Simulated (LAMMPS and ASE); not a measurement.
Interatomic potentials scored against PBE on 6 thermal frames of GeSi3 melt or glass, 64 atoms, from CHGNet MD at 2000 K and 0 GPa (started from the melt; by its diffusion the run was liquid).

Reference: DFT, PBE, plane waves, the unnamed code's soft norm-conserving pseudopotentials, run with the unnamed code at one k-point, whose own sampling error enters the misses (most for metals); rms force 0.95 eV/Å, static pressure -1.0 GPa, which carries the basis error of a finite cutoff. Potentials ran in LAMMPS and ASE. The frames were drawn by MD with CHGNet 0.3.0, so they lie where that potential goes, which can favour it. The MPtrj networks were trained on PBE and PBE+U, and their training set holds relaxations of crystals, many of these compositions among them. Potentials trained on another functional, or fitted to measurement, also carry the gap between that and the reference.

- SevenNet-0: SevenNet-0, trained on MPtrj
- CHGNet r2SCAN: CHGNet transfer-learned on r2SCAN data
- SevenNet-l3i5: SevenNet-l3i5, trained on MPtrj
- SiCGe.tersoff-Si(D)-Ge: classical MD, LAMMPS pair style tersoff, file SiCGe.tersoff (SiCGe.tersoff-Si(D)-Ge)
- CHGNet 0.3.0: CHGNet 0.3.0, trained on MPtrj (PBE and PBE+U)

| potential | force RMSE (eV/Å) | RMSE over rms force | force correlation | relative energy RMSE (meV/atom) | static pressure miss (GPa) |
|---|---|---|---|---|---|
| SevenNet-l3i5 | 0.19 | 0.20 | 0.98 | 9.5 | -1.5 |
| SevenNet-0 | 0.22 | 0.23 | 0.97 | 13 | -0.9 |
| CHGNet 0.3.0 | 0.26 | 0.28 | 0.96 | 14 | -0.9 |
| CHGNet r2SCAN | 0.43 | 0.45 | 0.90 | 23 | -3.5 |
| SiCGe.tersoff-Si(D)-Ge | 2.3 | 2.40 | 0.72 | 91 | -5.0 |
